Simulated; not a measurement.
Take Bi2Te2Se (space group R-3m, No. 166; a cell from a computed database, its experimental status unchecked) as the base.

```
CELL_PARAMETERS angstrom
      2.15183     1.24236    10.28086
     -2.15183     1.24236    10.28086
      0.00000    -2.48472    10.28086
ATOMIC_POSITIONS crystal
  Bi 0.60678 0.60678 0.60678
  Bi 0.39322 0.39322 0.39322
  Te 0.21652 0.21652 0.21652
  Te 0.78348 0.78348 0.78348
  Se 0.00000 0.00000 0.00000
```

Cartesian axes are those of the cell as printed.

Levels (PAW): r2SCAN+rVV10 (500 eV, without spin-orbit coupling); HSE06 (420 eV, no spin-orbit coupling).

Its gap is 0.51 eV with r2SCAN+rVV10 and 0.68 eV with HSE06.

Modification: compressive biaxial strain of 4.80 % in the plane normal to [001], as in epitaxy on a mismatched substrate; the out-of-plane cell vector and the atoms relax.

With r2SCAN+rVV10 the gap becomes 0.71 eV.

Q: If the HSE06 correction stayed the same, what would the HSE06 gap be, and what does the HSE06 run give?

A: A rigid correction of +0.17 eV gives 0.88 eV. The HSE06 run gives 0.85 eV, so the two effects roughly add.

Single points use the geometry relaxed with r2SCAN+rVV10. HSE06 gaps are upper bounds (no full band path). Spin-orbit coupling, missing from the scalar runs, can matter with Bi and Te. Stability against distortions was not tested.
